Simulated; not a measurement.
Structures of equal composition on the (111) surface of silicon (Si plane on top): (√3x√3)R30° Ga adatom at H3; (√3x√3)R30° Ga adatom at T4. The slabs share one bottom face, and each structure is named by its start. These are constructed structures in small cells; real faces may alloy, dewet or reconstruct in larger ones, and not all known structures of the face are among them. Slabs of about 13 Å, Fermi-Dirac smearing of 0.025 eV. Bottom of the slabs: H caps. Relaxed from the named starts with such symmetry as they have, on meshes of like density; energies extrapolated to zero smearing; spin only where a row says so; no spin-orbit coupling, no U. Brackets mark spin-polarised runs, whose order is one that fits the cell. Where a second, spin-polarised start was run, the lower counts.

Level of theory: r2SCAN, at the PBE geometry (plane waves to 500 eV, PAW).

Problem. Order them by energy per 1x1 cell (lowest first) at the level r2SCAN, at the PBE geometry.

Solution. (√3x√3)R30° Ga adatom at T4 (0.000 eV), (√3x√3)R30° Ga adatom at H3 (0.116 eV)
